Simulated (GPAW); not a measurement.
```
TiS2
1.0
    1.63648    -2.83447     0.00000
    1.63648     2.83447     0.00000
    0.00000     0.00000     5.47093
Ti S
1 2
Direct
  0.00000   0.00000   0.00000
  0.33333   0.66667   0.25000
  0.66667   0.33333   0.75000
```

Level of theory: PBE, GPAW PAW datasets PBE (gpaw-data 1.0.1) (plane waves; GPAW).

The set-up and first iterations of a GPAW log for TiS2 (P-3m1, 3 atoms in the cell):

```
Input parameters:
  convergence: {forces: 0.001}
  kpts: {gamma: True,
         size: (11, 11, 6)}
  maxiter: 100
  mode: {ecut: 800,
         name: pw}
  nbands: -7
  occupations: {name: fermi-dirac,
                width: 0.1}
  symmetry: {symmorphic: False,
             tolerance: 0.0005}
  xc: PBE

species:
  Ti:
    name: Titanium
    Z: 22.0
    valence: 12
    core: 10
    charge: 0.0
    file: Ti.PBE.gz

    # Using partial waves for Ti as LCAO basis

  S:
    name: Sulfur
    Z: 16.0
    valence: 6
    core: 10
    charge: 0.0
    file: S.PBE.gz

    # Using partial waves for S as LCAO basis

Reference energy: -44939.254077  # eV

Spin-paired calculation

Convergence criteria:
 Maximum [total energy] change in last 3 cyles: 0.0005 eV / valence electron
 Maximum integral of absolute [dens]ity change: 0.0001 electrons / valence electron
 Maximum integral of absolute [eigenst]ate change: 4e-08 eV^2 / valence electron
   [... lines left out ...]

Occupation numbers: Fermi-Dirac:
  width: 0.1000  # eV

Eigensolver

Densities:
  Coarse grid: 24*24*36 grid
  Fine grid: 48*48*72 grid
  Total Charge: 0.000000

Density mixing:
  Method: separate
  Backend: pulay
  Linear mixing parameter: 0.05
  old densities: 5
  Damping of long wavelength oscillations: 50

Hamiltonian:
  XC and Coulomb potentials evaluated on a 48*48*72 grid
  External potential:
    NoExternalPotential

XC parameters: PBE with 2 nearest neighbor stencil

Number of atoms: 3
Number of atomic orbitals: 21
Number of bands in calculation: 19
Number of valence electrons: 24
Bands to converge: occupied

Density initialized from atomic densities
  19 bands from LCAO basis set

Atomic positions and initial magnetic moments

Positions:
   0 Ti     0.000000    0.000000    0.000000    ( 0.0000,  0.0000,  0.0000)
   1 S      1.636479    0.944824    1.367732    ( 0.0000,  0.0000,  0.0000)
   2 S      1.636479   -0.944824    4.103196    ( 0.0000,  0.0000,  0.0000)

Unit cell:
           periodic     x           y           z      points  spacing
  1. axis:    yes    1.636479   -2.834466    0.000000    24     0.1181
  2. axis:    yes    1.636479    2.834466    0.000000    24     0.1181
  3. axis:    yes    0.000000    0.000000    5.470928    36     0.1520

  Lengths:   3.272959   3.272959   5.470928
  Angles:   90.000000  90.000000 120.000021

Effective grid spacing dv^(1/3) = 0.1348
     iter     time        total  log10-change:
                         energy   eigst   dens  force
iter:   1 --:--:--   -19.056268
iter:   2 --:--:--   -18.968978   -0.65  -1.16
iter:   3 --:--:--   -18.590007   -1.79  -1.18
iter:   4 --:--:--   -18.458659   -1.80  -1.33
iter:   5 --:--:--   -18.647576   -1.09  -1.51
iter:   6 --:--:--   -18.622377   -2.40  -1.51
iter:   7 --:--:--   -18.518925   -0.98  -1.53
iter:   8 --:--:--   -18.443094   -2.48  -1.72
iter:   9 --:--:--   -18.444072   -3.61  -2.57
iter:  10 --:--:--   -18.446492c  -3.30  -2.47
iter:  11 --:--:--   -18.442312c  -2.91  -2.34
iter:  12 --:--:--   -18.442049c  -5.00  -2.94
iter:  13 --:--:--   -18.442057c  -4.51  -3.32
iter:  14 --:--:--   -18.442008c  -5.48  -3.31
iter:  15 --:--:--   -18.442009c  -6.02  -3.64
iter:  16 --:--:--   -18.442021c  -6.40  -3.70
iter:  17 --:--:--   -18.442022c  -7.17  -3.98
iter:  18 --:--:--   -18.442018c  -6.79  -4.07c
```

Q: How does the run end?

A: The run converged in 28 iterations. Its thresholds were met; that alone does not show that basis and mesh suffice. It ends on: free energy E − TS (from the program's reference atoms) -18.4508 eV; Fermi level (on the code's own zero) 7.31 eV; pressure 16.14 GPa; largest force (vector length) 1.503 eV/Å. The log goes on:

```
iter:  19 --:--:--   -18.442018c  -6.99  -4.16c
iter:  20 --:--:--   -18.442018c  -7.80c -4.61c
iter:  21 --:--:--   -18.442017c  -8.26c -4.76c -2.36
iter:  22 --:--:--   -18.442017c  -8.16c -4.77c -2.41
iter:  23 --:--:--   -18.442017c  -8.49c -4.94c -2.41
iter:  24 --:--:--   -18.442017c  -9.04c -4.85c -2.83
iter:  25 --:--:--   -18.442017c  -8.97c -4.99c -2.93
iter:  26 --:--:--   -18.442017c  -9.01c -5.07c -2.65
iter:  27 --:--:--   -18.442017c  -9.30c -5.25c -2.85
iter:  28 --:--:--   -18.442017c  -9.36c -5.45c -3.14c
Converged after 28 iterations.

Dipole moment: (0.000000, -0.000000, -0.000000) |e|*Ang

Energy contributions relative to reference atoms: (reference = -44939.254077)

Kinetic:        +36.572257
Potential:      -35.305565
External:        +0.000000
XC:             -19.978948
Entropy (-ST):   -0.017539
Local:           +0.279008
SIC:             +0.000000
--------------------------
Free energy:    -18.450787
Extrapolated:   -18.442017

Showing only first 2 kpts
 Kpt  Band  Eigenvalues  Occupancy
  0    10      7.57452    0.13669
  0    11      7.57453    0.13668
  0    12      7.89536    0.00591
  0    13      7.89538    0.00591

  1    10      7.51666    0.23141
  1    11      7.51667    0.23139
  1    12      7.88994    0.00624
  1    13      7.88996    0.00624

Fermi level: 7.31328

No gap
No difference between direct/indirect transitions
Energy (eV): -18.442017

Forces in eV/Ang:
  0 Ti   -0.00000    0.00000    0.00000
  1 S     0.00000    0.00000    1.50305
  2 S     0.00000    0.00000   -1.50305

Stress tensor:
    -0.099572     0.000000     0.000000
     0.000000    -0.099572     0.000000
     0.000000     0.000000    -0.103101
Stress (GPa, Voigt): [-15.9532 -15.9532 -16.5185   0.       0.       0.    ]
```

For comparison: a first run was changed to give this one (lattice scaled by 0.98), and from it to this one the free energy rises by 78.1 meV/atom, the pressure goes from 7.60 to 16.14 GPa and the largest force goes from 0.652 to 1.503 eV/Å.

The starting cell has typed, rounded lattice constants, without a prior relaxation at this level. Its lattice was rescaled by a random factor within 2.5 % of one. For this run, on top of that: lattice scaled by 0.98. Spin polarisation is off, so a magnetic state, if there is one, cannot be reached. With a pressure of about 16 GPa the cell is away from its equilibrium volume at this level. Forces in this geometry exceed 1 eV/Å.

The run was DFT PBE, plane waves, GPAW PAW datasets PBE (gpaw-data 1.0.1). Main settings of its input:

mode: pw
ecut: 800 eV
xc: PBE
kpts: 11 11 6
mesh shift (steps): 0 0 0
occupations.name: fermi-dirac
occupations.width: 0.1 eV
nbands: -7
convergence.forces: 0.001 eV/Å
symmetry.symmorphic: false
symmetry.tolerance: 0.0005
maxiter: 100
